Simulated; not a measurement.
## bcc V (0 0 1) on zinc-blende InP (0 0 1) (film strained to the substrate, started from cuts of the bulks and a machine-learned relaxation; slabs In6P5 and V16, which can lie off the formulas)

A periodic stack without vacuum, bcc V (0 0 1) on zinc-blende InP (0 0 1) (film strained to the substrate, started from cuts of the bulks and a machine-learned relaxation; slabs In6P5 and V16, which can lie off the formulas): substrate slab In6P5, film V16, surface cells [[1, 0], [1, 1]] and [[-1, 1], [-1, -1]], film strained by -0.6 and -0.6 %, outermost planes In/In and V/V as cut, which need not be the usual terminations and can put a slab off its formula. In the relaxed stack the outermost In and P planes of the InP slab have changed places at both ends, so that P, not In, faces the V film.

The start was prepared with a machine-learned potential, and the result is one local minimum, with the in-plane cell held and forces under 0.04 eV/Å; the film can end far from its bulk form.

All values below come from PBE (plane waves to 420 eV, PAW). Spin–orbit coupling is left out; the runs are not spin-polarised; PBE gaps are too small against experiment. Its k-point mesh 7×7×1, Fermi–Dirac width 0.05 eV.

```
Property                                                                                   Value
-------------------------------------------------------------------------------  ---------------
interface area                                                                           17.8 Å²
period                                                                                   27.89 Å
heights between the nearest atoms of the two slabs at the two interfaces         1.05 and 1.05 Å
P–V contacts across the interfaces within 1.22 times the sum of covalent radii   10, mean 2.39 Å
In–V contacts across the interfaces within 1.22 times the sum of covalent radii   8, mean 3.00 Å
```

```yaml
crystal:
  lattice:
    - [4.21311, -0.00160, -0.10319]
    - [-0.00303, 4.21046, -0.18469]
    - [0.71708, -0.83749, 27.94826]
  atoms:
    - { symbol: In, position: [0.70055, 0.83693, 0.12408] }
    - { symbol: In, position: [0.69997, 0.29953, 0.04899] }
    - { symbol: In, position: [0.70085, 0.94519, 0.33884] }
    - { symbol: In, position: [0.20077, 0.39175, 0.23212] }
    - { symbol: In, position: [0.70079, 0.54261, 0.52219] }
    - { symbol: In, position: [0.20072, 0.50040, 0.44697] }
    - { symbol: P, position: [0.20010, 0.77995, 0.01040] }
    - { symbol: P, position: [0.70051, 0.41886, 0.28548] }
    - { symbol: P, position: [0.20027, 0.86533, 0.17837] }
    - { symbol: P, position: [0.20204, 0.06226, 0.56087] }
    - { symbol: P, position: [0.20049, 0.97359, 0.39262] }
    - { symbol: V, position: [0.70141, 0.60725, 0.65151] }
    - { symbol: V, position: [0.20156, 0.10734, 0.65168] }
    - { symbol: V, position: [0.70178, 0.08028, 0.59863] }
    - { symbol: V, position: [0.20102, 0.58105, 0.59933] }
    - { symbol: V, position: [0.70173, 0.65962, 0.75966] }
    - { symbol: V, position: [0.20166, 0.15902, 0.75891] }
    - { symbol: V, position: [0.70163, 0.13331, 0.70442] }
    - { symbol: V, position: [0.20143, 0.63336, 0.70420] }
    - { symbol: V, position: [0.70151, 0.70949, 0.86692] }
    - { symbol: V, position: [0.20171, 0.20972, 0.86706] }
    - { symbol: V, position: [0.70202, 0.18341, 0.81168] }
    - { symbol: V, position: [0.20171, 0.68374, 0.81231] }
    - { symbol: V, position: [0.70048, 0.76128, 0.97193] }
    - { symbol: V, position: [0.20065, 0.26141, 0.97266] }
    - { symbol: V, position: [0.70113, 0.23546, 0.91979] }
    - { symbol: V, position: [0.20109, 0.73526, 0.91961] }
```
